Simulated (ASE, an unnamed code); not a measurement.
A thermal frame of CoSi2, cell Co32Si64, first heated far above this temperature, then brought to it, below the measured melting point of 1599 K (tabulated, unchecked) (supercooled) [in the CHGNet run: it was liquid; mean temperature 1480 K (target 1440 K); density 4.47 g/cm³, volume +11 % from the start crystal's], from MD with the machine-learned potential CHGNet 0.3.0 in ASE at 1440 K. Method: r2SCAN (plane waves, PAW; the unnamed code).

- plane-wave cutoff: 500 eV
- k-points: one point, (1/4, 1/4, 1/4)
- Fermi-Dirac width: 0.124 eV
- spin: not polarised; no spin-orbit coupling

A check of the k-sampling: on the last frame of the same run a denser mesh moved the PBE forces by 0.040 eV/Å rms, the static pressure by -0.01 GPa and the free energy by 0 meV/atom.

```xyz
96
Lattice="11.1021 0.0000 0.0000 0.0000 11.1021 0.0000 0.0000 0.0000 11.1021" Properties=species:S:1:pos:R:3 pbc="T T T"
Co    -0.0785     0.1208     0.3243
Si     3.1384     5.3766     5.1624
Si     0.8646    -0.5607     4.4415
Co     0.1323     4.1766     2.0684
Si     0.9427    -0.6273     2.2650
Si     2.2359     4.7514     2.9523
Co     3.6996     2.0121     2.8557
Si     5.0268     2.0351    -0.5765
Si     5.1839     3.4862     2.4482
Co     2.9683     1.4833    -1.1122
Si     1.4493     2.3962     2.6161
Si     4.4188     6.2684     3.1349
Co     0.4056     0.5404     6.2254
Si     2.8025     2.6740    11.7976
Si    -0.4368     2.2739    12.0672
Co    -0.7842     2.7262     7.0271
Si    -0.7715     1.0771     8.3009
Si     3.4522     4.7543     7.9894
Co     3.0281    -1.1322     9.0253
Si     4.4714     2.4185     7.9521
Si     2.3697     0.9582     7.6835
Co     3.3358     3.3613     6.3448
Si     7.0327     4.6282    13.1238
Si     2.8520     5.5199    10.3981
Co     1.2657     4.8819    -1.9757
Si     1.1326     8.1579     3.6311
Si     1.8824     7.5667     5.6530
Co    -0.7904     9.3407     3.6315
Si    -1.3723     7.3818     2.1501
Si     0.5600     8.4330     0.5044
Co     3.6410     4.9924     1.4082
Si     3.1755    11.2488     1.2652
Si     3.4658     8.5243     2.8510
Co     4.7784     9.6458     1.2498
Si     4.3233     9.3364     4.9060
Si     2.4054    12.9044     4.9560
Co    -2.2990     4.0742     5.7493
Si     3.3107     8.6004    10.9403
Si     0.9452    10.5997     9.7143
Co    -0.6635     7.9242     5.9234
Si     0.5839     9.4687     6.9411
Si     4.5851    10.0345     7.4301
Co     1.7578     7.2469     9.6051
Si     8.0946     8.4759     7.1912
Si     2.7414     8.1339     8.0381
Co     2.6304    10.1638     6.3624
Si     5.2110     5.5069    10.8301
Si     5.1602    10.0109     9.9166
Co     8.5870     0.6554     0.8019
Si     5.3662     6.1243     5.5305
Si     7.0463     1.6717     1.7307
Co     6.0025     3.6468     0.3934
Si     8.9821     0.0437     3.1089
Si     7.3638     7.2916     1.5263
Co     8.7152     3.3561     1.2117
Si     9.2345     5.2824     0.7729
Si    11.2979     5.0810    -0.0155
Co     6.9952     0.0897    -1.2709
Si     6.8835     3.7433     4.4610
Si     8.2163     6.3555     5.0408
Co     4.5371     0.7482     6.1946
Si     7.5983     4.5502    10.0288
Si     7.5723     2.0866    10.4084
Co     6.2696     3.3071     8.7577
Si     5.0355     2.5366     4.7777
Si     8.0550     3.1625     7.4570
Co     8.2180     0.8440     6.3221
Si    12.3099     3.8384     6.9424
Si    10.1107     1.8194     5.1028
Co     7.2702     1.1662     3.9149
Si    10.8358     3.5829     8.9861
Si    11.6061     6.6005     7.3725
Co     5.3019     7.3612     1.3790
Si     6.5005    11.0153     5.6501
Si     6.0981     7.0532     7.5301
Co     6.6802     6.7599     3.4896
Si     6.5219     9.4236     3.2206
Si     6.9413    10.0964     0.7231
Co     9.0290     5.2372     3.1021
Si     8.7654    10.2109    -0.8921
Si     5.2128    11.6353     3.0070
Co     9.1802     7.8181    -0.0242
Si     9.6959     9.6326     1.2997
Si     9.9865    14.5500     3.6753
Co     4.3956     7.2563     9.6183
Si     8.5126    10.5505     7.9853
Si     6.4911     7.6153    10.3956
Co     7.8025     7.1301     8.7711
Si     9.0707     5.6806     7.3264
Si     6.4768    12.1840     7.8483
Co     9.6002     5.2854     9.3825
Si     8.5028     8.8873     4.8070
Si    11.5098     5.7084     3.5015
Co     6.3031     8.2480     5.5602
Si    10.4891     7.3022     9.6125
Si    11.9097    13.1234    10.1166
```

Problem. Give the forces on atoms 3, 4, 5, 18, 24, 35, 36, 44, 47, 48, 59, 78, 79, 87, 90, 92 (eV/Å), the static pressure (no kinetic part).

Solution. 
```json
[
 {"atom": "Si3", "Fx Fy Fz": "0.375 0.794 2.181"},
 {"atom": "Co4", "Fx Fy Fz": "-0.473 -0.459 -1.188"},
 {"atom": "Si5", "Fx Fy Fz": "0.323 0.571 -2.301"},
 {"atom": "Si18", "Fx Fy Fz": "-0.386 0.586 1.427"},
 {"atom": "Si24", "Fx Fy Fz": "0.706 -0.143 0.960"},
 {"atom": "Si35", "Fx Fy Fz": "0.186 0.463 0.740"},
 {"atom": "Si36", "Fx Fy Fz": "-0.137 -0.701 0.299"},
 {"atom": "Si44", "Fx Fy Fz": "0.601 -0.336 -1.304"},
 {"atom": "Si47", "Fx Fy Fz": "-0.033 1.090 -0.034"},
 {"atom": "Si48", "Fx Fy Fz": "-0.849 -0.085 0.704"},
 {"atom": "Si59", "Fx Fy Fz": "1.510 0.666 -0.016"},
 {"atom": "Si78", "Fx Fy Fz": "-0.561 0.184 0.551"},
 {"atom": "Co79", "Fx Fy Fz": "-0.569 1.421 -0.021"},
 {"atom": "Si87", "Fx Fy Fz": "-0.262 0.593 0.249"},
 {"atom": "Si90", "Fx Fy Fz": "0.554 0.391 -0.216"},
 {"atom": "Si92", "Fx Fy Fz": "-0.039 -0.621 0.367"}
]
```
static pressure (no kinetic part): -0.92 GPa
